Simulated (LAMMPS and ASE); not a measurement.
Interatomic potentials scored against PBE on 6 thermal frames of Ge melt or glass, 64 atoms, from CHGNet MD at 300 K and 0 GPa (started from the quench; by its diffusion the run was liquid under CHGNet, though real germanium is solid at this temperature).

Reference: DFT, PBE, plane waves, the unnamed code's soft norm-conserving pseudopotentials, run with the unnamed code at one k-point, whose own sampling error enters the misses (most for metals); rms force 0.51 eV/Å, static pressure 1.5 GPa, which carries the basis error of a finite cutoff. Potentials ran in LAMMPS and ASE. The frames were drawn by CHGNet 0.3.0, which can bias its scores either way. The MPtrj networks were trained on PBE and PBE+U, and their training set holds relaxations of crystals, many of these compositions among them. Potentials trained on another functional, or fitted to measurement, also carry the gap between that and the reference.

- SiCGe.tersoff-Si(D)-Ge: classical MD, LAMMPS pair style tersoff, file SiCGe.tersoff (SiCGe.tersoff-Si(D)-Ge)
- SevenNet-0: SevenNet-0, trained on MPtrj
- Ge.tersoff: classical MD, LAMMPS pair style tersoff, file Ge.tersoff
- SNAP Ge_Zuo_JPCA2020.quadratic.snap: classical MD, LAMMPS pair style snap, file Ge_Zuo_JPCA2020.quadratic.snap
- CHGNet r2SCAN: CHGNet transfer-learned on r2SCAN data
- SNAP Ge_Zuo_JPCA2020.snap: classical MD, LAMMPS pair style snap, file Ge_Zuo_JPCA2020.snap
- fitted Lennard-Jones: Lennard-Jones 12-6 pair potential, with sigma and epsilon fitted to these very forces
- SevenNet-l3i5: SevenNet-l3i5, trained on MPtrj
- CHGNet 0.3.0: CHGNet 0.3.0, trained on MPtrj (PBE and PBE+U)

| potential | force RMSE (eV/Å) | RMSE over rms force | force correlation | relative energy RMSE (meV/atom) | static pressure miss (GPa) |
|---|---|---|---|---|---|
| SiCGe.tersoff-Si(D)-Ge | 1.7 | 3.32 | ___ | 13 | -14.4 |
| SevenNet-0 | 0.25 | 0.49 | 0.87 | 7.6 | -2.3 |
| Ge.tersoff | 2.2 | 4.32 | 0.42 | 20 | ___ |
| SNAP Ge_Zuo_JPCA2020.quadratic.snap | 0.34 | 0.66 | 0.78 | 9.5 | ___ |
| CHGNet r2SCAN | 0.50 | 0.96 | 0.29 | 7.6 | -3.8 |
| SNAP Ge_Zuo_JPCA2020.snap | 0.45 | 0.88 | 0.72 | 23 | +6.8 |
| fitted Lennard-Jones | 0.32 | 0.62 | 0.78 | 5.4 | -2.5 |
| SevenNet-l3i5 | 0.25 | 0.49 | 0.87 | 5.5 | -2.6 |
| CHGNet 0.3.0 | 0.36 | 0.70 | 0.83 | 5.9 | -2.2 |

Problem. Some entries are withheld; supply them.

Solution. 
- SNAP Ge_Zuo_JPCA2020.quadratic.snap, static pressure miss (GPa): +1.5
- SiCGe.tersoff-Si(D)-Ge, force correlation: 0.55
- Ge.tersoff, static pressure miss (GPa): -26.1
